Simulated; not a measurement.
A run: SrTiO3 with a change (biaxial strain +3.00 %, plane normal [001], relaxed out of plane); PBE/PAW, scalar-relativistic without spin-orbit coupling.

Input:

Input:
```yaml
crystal:
  lattice:
    - [4.0545092606, 0, 0]
    - [0, 4.0545092606, 0]
    - [0, 0, 3.8773705065]
  atoms:
    - { symbol: Sr, position: [0, 0, 0] }
    - { symbol: Ti, position: [0.5, 0.5, 0.5] }
    - { symbol: O, position: [0.5, 0, 0.5] }
    - { symbol: O, position: [0, 0.5, 0.5] }
    - { symbol: O, position: [0.5, 0.5, 0] }
basis: { ecutwfc: 420, ecutrho_ratio: 4, xc_grid: 2, fft_grid_basis: typed }
kpoints: { mp_grid: { grid: [8, 8, 8] } }
hamiltonian:
  xc: pbe
  dispersion: none
  pseudopotentials: { kind: paw }
scf: { occupations: { method: fermi_dirac, width: 0.05 } }
relax: { f_tol: 0.005, max_steps: 50, cell: { stress_tol: 0.01, fix: [a, b, gamma] } }
output: { forces: true, stress: true }
checkpoint: { write: state.ck, write_every: 1000 }
```

Output (explanatory and most iteration lines left out):

```
Relaxation: its limit of steps is 50 (relax.max_steps)
Pseudopotential: Sr, paw, valence charge 10
Pseudopotential: Ti, paw, valence charge 12
Pseudopotential: O, paw, valence charge 6
Crystal: 5 atoms, lattice volume = 63.740 Å³
Basis set: ecut = 420 eV, 1261 PW (Γ), exchange–correlation on 60×60×54 points (8 copies of the dense FFT grid, shifted against one another)
Bands: 25, of which v1, the nominal top of the filled ones, is band 20 counted from 1 (19 counted from 0)
Symmetry: 16 space group operations
Space group: P4/mmm (ITA 123), of the structure as read, at distance tolerance 4.0e-5 Å
k-points: 75 of 512
Functional: x = pbe(κ = 0.804, μ = 0.2195149727645171), c = pbe(β = 0.06672455060314922)
SCF iter   1: F=—  HF=-7754.375930 eV  |F-HF|=—  |Δ(HF+E_count)|=         —  Δρ=1.84e-3  dr2=1.32e-3  ethr=1.77e-3  ⟨swp⟩=7.4  Hψ=9773  notcnv=0
SCF iter   2: F=—  HF=-7754.378151 eV  |F-HF|=—  |Δ(HF+E_count)|=   2.22e-3  Δρ=8.22e-4  dr2=2.09e-4  ethr=3.29e-6  ⟨swp⟩=3.1  Hψ=3958  notcnv=0  defer=2
SCF 1 converged in 6 iterations: F = -7754.378094 eV  dr2 = 3.07e-8
relax step   1: F+E_penalty+E_count = -7754.37809396 eV  Δ(F+E_penalty+E_count) = +0.000e0 eV  max|allowed force component| = 1.392e-29 eV/Å  Δτ_max = 0.0000 Å  P = -6.332 GPa  Ω = 63.740 Å³  fix = [a, b, gamma]  reactions: a -9.167, b -9.167 GPa  (6 SCF iters, dr2 threshold 1.00e-7 eV, accepted)
[... steps on the carried basis left out ...]
relax step   5: F+E_penalty+E_count = -7754.37841289 eV  Δ(F+E_penalty+E_count) = -1.183e-5 eV  max|allowed force component| = 1.578e-29 eV/Å  Δτ_max = 0.0000 Å  P = -6.006 GPa  Ω = 63.614 Å³  energy of the carried Pulay correction = +1.163e-5 eV  fix = [a, b, gamma]  reactions: a -9.009, b -9.009 GPa  (6 SCF iters, dr2 threshold 8.54e-10 eV, accepted)
Crystal: 5 atoms, lattice volume = 63.614 Å³
SCF iter   1: F=—  HF=-7754.378607 eV  |F-HF|=—  |Δ(HF+E_count)|=         —  Δρ=1.85e-5  dr2=1.13e-7  ethr=3.03e-7  ⟨swp⟩=3.9  Hψ=14983  notcnv=0
SCF iter   2: F=—  HF=-7754.378413 eV  |F-HF|=—  |Δ(HF+E_count)|=   1.94e-4  Δρ=8.57e-6  dr2=2.33e-8  ethr=2.81e-10  ⟨swp⟩=3.1  Hψ=4170  notcnv=0
SCF 6 converged in 10 iterations: F = -7754.378413 eV  dr2 = 4.20e-15
SCF converged after 10 iterations
Free energy (F): -7754.378413 eV
Internal energy: -7754.378413 eV  (E = F + TS)
E sigma→0 (E₀):  -7754.378413 eV
Fermi energy:    9.985040 eV
--- Forces (eV/Å), atoms counted from 1 ---
  atom   1  Sr    -0.00000000     0.00000000     0.00000000
  atom   2  Ti     0.00000000    -0.00000000     0.00000000
  atom   3  O      0.00000000     0.00000000     0.00000000
  atom   4  O      0.00000000    -0.00000000     0.00000000
  atom   5  O      0.00000000     0.00000000     0.00000000
--- Stress (GPa, compression-positive) ---
       -9.009048       0.000000       0.000000
        0.000000      -9.009048       0.000000
        0.000000       0.000000      -0.000457
  P = ⅓ Tr σ = -6.0062 GPa (-60.062 kbar)
--- Relaxed structure (4 steps of the walk, 4 accepted, 2 SCFs on fresh bases) ---
  cell:  # Å, volume = 63.6135 Å³
    - [4.0545092606, 0.0, 0.0]
    - [0.0, 4.0545092606, 0.0]
    - [0.0, 0.0, 3.8696608956448606]
  atoms:
    - { symbol: Sr, position: [1.322047599430531e-37, -7.885897970891007e-38, 0.0] }
    - { symbol: Ti, position: [0.5, 0.5, 0.49999999999999994] }
    - { symbol: O, position: [0.5, 1.391629054385502e-38, 0.49999999999999994] }
    - { symbol: O, position: [-1.5771795938757885e-37, 0.5, 0.49999999999999994] }
    - { symbol: O, position: [0.5, 0.5, 0.0] }
```

Stability against distortions was not tested. The final runs are not spin-polarised. The cell was made from SrTiO3 in the cubic perovskite structure (space group Pm-3m, No. 221) by this change: biaxial strain +3.00 %, plane normal [001], relaxed out of plane. Many cubic perovskites are stable only at high temperature; tilts and polar distortions were not tested.
